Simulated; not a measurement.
Base system: Al in the fcc (Cu type) structure (space group Fm-3m, No. 225; a = 4.041 Å; relaxed with 0.1 eV smearing). Axes: x, y, z lie along the cube axes.

The values are results of PBE, PAW, 420 eV (scalar-relativistic without spin-orbit coupling), earlier PAW set, not measurements.

Strains are applied to the cell and any free atomic positions relax; under biaxial strain the out-of-plane vector relaxes too.

One change was made to it. Results:

```csv
quantity,base,after
pressure,0.0 GPa,3.8 GPa
energy relative to the base (free energy F),0 meV/atom,+8.3 meV/atom
```

Task: Name the change that was made.
A. biaxial strain −1.81 %, plane normal [111], relaxed out of plane
B. isotropic strain −1.48 %
C. strain tensor (xx, yy, zz, yz, xz, xy) = (+1.33, +0.97, +1.40, +0.33, +0.77, +1.20) %

Result: B, isotropic strain −1.48 %. For comparison, the energy relative to the base in the other runs: strain tensor (xx, yy, zz, yz, xz, xy) = (+1.33, +0.97, +1.40, +0.33, +0.77, +1.20) % gives +6.2 meV/atom; biaxial strain −1.81 %, plane normal [111], relaxed out of plane gives +4.2 meV/atom.

Stability against distortions was not tested.
